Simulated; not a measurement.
Given:

End structure of the (332) surface of diamond in its 1x1 cell, relaxed from an ideal cut (the real face may reconstruct), outermost plane spacing 0.38 Å in the ideal cut, from a spin-polarised start:

```xyz
62
Lattice="2.5255 0.0000 0.0000 0.0000 11.8455 0.0000 0.0000 0.0000 27.5000" Properties=species:S:1:pos:R:3 pbc="T T T"
C      1.2627     9.3692     8.0696
C      1.2627     6.8556     8.1750
C      0.0000     7.5968     8.4801
C      0.0000     4.6330     8.4823
C      1.2627     5.4134     8.6883
C      1.2627     2.4520     8.8567
C      0.0000     3.2369     9.0638
C      0.0000     0.2765     9.2343
C      1.2627     1.0641     9.4494
C      1.2627     9.9046     9.5072
C      0.0000    10.7437     9.8497
C      0.0000     7.8351    10.0036
C      1.2627     8.6195    10.3814
C      1.2627     5.6732    10.3443
C      0.0000     6.4683    10.7146
C      0.0000     3.5112    10.7049
C      1.2627     4.3142    11.0626
C      1.2627     1.3468    11.0784
C      0.0000     2.1524    11.4364
C      0.0000    11.0213    11.4372
C      1.2627    -0.0119    11.8111
C      1.2627     8.8928    11.8825
C      0.0000     9.6987    12.2451
C      0.0000     6.7343    12.2473
C      1.2627     7.5407    12.6293
C      1.2627     4.5795    12.6034
C      0.0000     5.3853    12.9866
C      0.0000     2.4203    12.9735
C      1.2627     3.2289    13.3487
C      1.2627     0.2611    13.3531
C      0.0000     1.0670    13.7287
C      0.0000     9.9709    13.7713
C      1.2627    10.7767    14.1469
C      1.2627     7.8089    14.1513
C      0.0000     8.6175    14.5265
C      0.0000     5.6525    14.5134
C      1.2627     6.4583    14.8966
C      1.2627     3.4971    14.8707
C      0.0000     4.3036    15.2527
C      0.0000     1.3391    15.2549
C      1.2627     2.1451    15.6175
C      1.2627    11.0497    15.6889
C      0.0000     0.0166    16.0628
C      0.0000     8.8854    16.0636
C      1.2627     9.6910    16.4216
C      1.2627     6.7237    16.4374
C      0.0000     7.5267    16.7951
C      0.0000     4.5696    16.7854
C      1.2627     5.3646    17.1557
C      1.2627     2.4184    17.1186
C      0.0000     3.2028    17.4964
C      0.0000     0.2942    17.6503
C      1.2627     1.1333    17.9928
C      1.2627     9.9738    18.0506
C      0.0000    10.7614    18.2657
C      0.0000     7.8009    18.4362
C      1.2627     8.5859    18.6433
C      1.2627     5.6244    18.8117
C      0.0000     6.4048    19.0177
C      0.0000     3.4410    19.0199
C      1.2627     4.1822    19.3250
C      1.2627     1.6687    19.4304
```

Model: 62-atom slab, 11.4 Å thick at the start, 10x3x1 mesh, Fermi-Dirac 0.025 eV, dipole correction, all atoms relaxed; symmetry of the start imposed; spin-polarised from one start with parallel moments (other orders not tried), ending with about 8.0 μB a cell, a value that depends on the mesh; orders that need a larger cell were not tried, no spin-orbit, no U. The slab shows no gap over 0.04 eV on its mesh.

Question: Estimate the ionisation potential (bulk valence edge below the top vacuum level) that PBE returns for this input.

Answer: 6.74 eV

Question: Predict the surface energy (mean of both faces) from PBE.

Answer: 424 meV/Å^2
